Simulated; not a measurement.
The parent structure is ZnS in the wurtzite structure (space group P6_3mc, No. 186).

```yaml
crystal:
  lattice:
    - [3.80610, 0.00000, 0.00000]
    - [-1.90305, 3.29618, 0.00000]
    - [0.00000, 0.00000, 6.24474]
  atoms:
    - { symbol: Zn, position: [0.66667, 0.33333, 0.99975] }
    - { symbol: Zn, position: [0.33333, 0.66667, 0.49975] }
    - { symbol: S, position: [0.66667, 0.33333, 0.62545] }
    - { symbol: S, position: [0.33333, 0.66667, 0.12545] }
```

Method: r2SCAN/PAW, without spin-orbit coupling.

One change was made to it. Results:

```tsv
quantity	base	after
width of the top valence band	2.19 eV	2.56 eV
band gap	2.78 eV	3.26 eV
c/a ratio	1.641	1.648
density	4.13 g/cm³	4.58 g/cm³
valence-band top at Γ (three highest levels, from the VBM)	0.00, 0.00, -0.08 eV	0.00, 0.00, -0.13 eV
```

Question: Name the change that was made.
A) pressure 0.7 GPa
B) pressure 5 GPa
C) pressure 1.5 GPa
D) pressure 10 GPa
E) pressure −2 GPa

Answer: D, pressure 10 GPa. For comparison, the band gap in the other runs: pressure 1.5 GPa gives 2.86 eV; pressure −2 GPa gives 2.65 eV; pressure 5 GPa gives 3.04 eV; pressure 0.7 GPa gives 2.82 eV.

Load acts through the strain it causes; cell and atoms are relaxed under it. Whether these cells are dynamically stable was not tested. Tetrahedral semiconductors of this kind turn to denser phases somewhere between about 1 and 50 GPa; those were not computed, so compressed cells here can lie past the real transition.
